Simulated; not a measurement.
AlSb under load (space group R3m), the program with PBEsol with spin-orbit coupling, rigid bands. Condition of this run: uniaxial stress along [111] of -1 GPa (compression positive) (the target of the relaxation). Band gap 0.89 eV, N_c = 4.59e19 cm⁻³ and N_v = 5.33e18 cm⁻³ at 300 K, direction-averaged conductivity masses of 0.359 mₑ (electrons) and 0.340 mₑ (holes); under this stress the masses along [111] and across it differ. Take k_BT = 0.02585 eV.

### Question
What thermal injection velocity √(2k_BT/πm) do the direction-averaged masses give, as a rough guide for a ballistic channel?

### Answer
8.98e6 cm/s for electrons and 9.23e6 cm/s for holes, a ratio of √(m_h/m_e) = 0.973, for dilute carriers.

### Question
Find the intrinsic carrier density and the intrinsic Fermi level.

### Answer
n_i = √(N_c N_v) exp(−E_g/2k_BT) = 1.56e19 × exp(−17.21) = 5.2e11 cm⁻³. The level lies (k_BT/2) ln(N_v/N_c) = -28 meV from mid-gap (positive towards the conduction band). Each 0.1 eV added to the gap lowers n_i by a factor of 6.9.

### Question
What built-in voltage has an abrupt junction with N_A = 1e17 and N_D = 1e18 cm⁻³, all dopants ionised?

### Answer
V_bi = E_g/e − (k_BT/e) ln(N_c N_v/(N_A N_D)) = 0.89 − 0.02585 × 7.80 = 0.69 V, for the computed gap.

Rigid bands with the computed gap; masses take one relaxation time for all states.
